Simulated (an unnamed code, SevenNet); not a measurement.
# How the c axis length of PbI2 (R-3m, No. 166, 6 atoms in the cell; start COD 9009143) moves with the method

No measured value is used here. The c axis is that of the hexagonal cell with 18 atoms; the cell with 6 atoms is the primitive one.

Task: Put these levels in order of the c axis length that they give for PbI2 (R-3m, No. 166, 6 atoms in the cell; start COD 9009143), smallest first: PBE (unnamed code), PBEsol (unnamed code), SevenNet-l3i5, r²SCAN (unnamed code).

Result: PBEsol (42.601 Å), r²SCAN (43.933 Å), PBE (46.896 Å), SevenNet-l3i5 (47.561 Å)

Density-functional levels without +SOC have no spin–orbit coupling. PbI2 is layered, and the density-functional levels were run without a dispersion correction, so the weak binding between layers, on which c depends, is poorly described by PBE. The cell has the start's symmetry (R-3m) at all four levels, so it can be a saddle point above a distorted one. Cutoffs differ between the levels. The unnamed code's density-functional and Hartree–Fock values are scalar-relativistic unless marked +SOC, with PAW data made under PBE.

Machine-learned potentials (SevenNet-l3i5) are trained on DFT data: a solid inside that data is no test of them.
